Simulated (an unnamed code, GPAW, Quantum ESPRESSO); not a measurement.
**Code comparison for CaMg2 (P1, 6 atoms in the cell)**

Self-consistent single point, at a second geometry (atoms moved at random). First geometry:

```
CaMg2
1.0
    3.47284     0.00000     0.00000
   -1.73642     3.00757     0.00000
    0.00000     0.00000    16.63600
Ca Mg
2 4
Cartesian
  0.00000   0.00000   5.44646
  0.00000   0.00000  11.18954
  0.00000   0.00000   0.00000
  1.73642   1.00252   2.57858
  1.73642   1.00252  14.05742
  1.73642   1.00252   8.31800
```

Second geometry:
```
CaMg2
1.0
    3.47284     0.00000     0.00000
   -1.73642     3.00757     0.00000
    0.00000     0.00000    16.63600
Ca Mg
2 4
Direct
  0.00280   0.01849   0.32967
  0.00094   0.00415   0.66971
  0.01154   0.00543   0.99704
  0.63237   0.32541   0.15451
  0.68041   0.31934   0.84786
  0.67195   0.32718   0.50121
```

Shared settings, as the unnamed code writes them: kpoints.mp_grid.grid = 8 8 2; scf.occupations.method = fermi_dirac; scf.occupations.width = 0.1 eV. Potentials and cutoffs stand in the table.

```tsv
code	model	ΔF from the first geometry (meV/atom)	pressure (GPa)	largest force (eV/Å)	cutoff
unnamed code	PBEsol, PAW files made with PBE	3.8	-0.47	0.184	420 eV
GPAW	PBEsol, GPAW PAW datasets PBEsol (made by gpaw-setup)	3.7	-0.38	0.178	800 eV
Quantum ESPRESSO	PBEsol, SSSP 1.1.2 efficiency (PBE) pseudopotentials	3.7	-0.47	0.181	40 Ry
```

Size of the force on each atom (eV/Å): Sizes of forces hide their directions.

```json
[
 {"code": "unnamed code", "Ca1": "0.096", "Ca2": "0.173", "Mg3": "0.156", "Mg4": "0.077", "Mg5": "0.184", "Mg6": "0.069"},
 {"code": "GPAW", "Ca1": "0.095", "Ca2": "0.176", "Mg3": "0.157", "Mg4": "0.078", "Mg5": "0.178", "Mg6": "0.070"},
 {"code": "Quantum ESPRESSO", "Ca1": "0.096", "Ca2": "0.173", "Mg3": "0.157", "Mg4": "0.078", "Mg5": "0.181", "Mg6": "0.069"}
]
```

The spread over the programs that give each value: ΔF from the first geometry within 0.1 meV/atom; pressure within 0.09 GPa; largest force within 0.006 eV/Å.

The unnamed code's pressure is given at a fixed set of plane waves, as the other plane-wave codes print theirs.

The starting cell comes from a database of computed structures (which also holds hypothetical and non-ambient phases and stackings), without a prior relaxation at this level. Its lattice was rescaled by a random factor within 2.5 % of one. For this run, on top of that: atoms moved at random.

Left out of this page: CP2K (unsound by tests on forces, stress, charge or solver warnings).

Keys are those of the unnamed code.
